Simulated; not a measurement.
Nb_Ga in wurtzite GaN: one set of geometries, relaxed with PBE, evaluated (PAW, plane waves to 420 eV, 500 eV under r2SCAN) with PBE, r2SCAN.

Set-up: 96-site cell; 2×2×2 shifted k-points; start: the Ga site; finite-size errors of tenths of an eV; flagged in the runs: a host whose relaxation on this sampling wasn't shown to rest.

```csv
quantity,PBE,r2SCAN
host gap (eV),1.71,2.12
ε(+2/+1) above the VBM (eV),not bound,not settled
ε(+1/0) above the VBM (eV),not bound,not settled
carrier at charge +1,electron in a level past the conduction-band edge,not settled
```

PBE narrows the gap by 0.41 eV against r2SCAN. Both gaps are far below the measured one, so a level past the conduction-band edge here may lie in the gap of the real crystal.

"Not bound" means that the level comes out above the host's conduction-band edge in this cell. That doesn't show a carrier spread over the host: at charge +1, about 0.4 of the 1 μB moment sits on a single site under PBE. "Not settled" means that the runs don't show clearly whether the carrier is localised or the level lies in the gap. A shallow level, bound over tens of ångströms, can't be resolved here.

The program is an electronic-structure code.
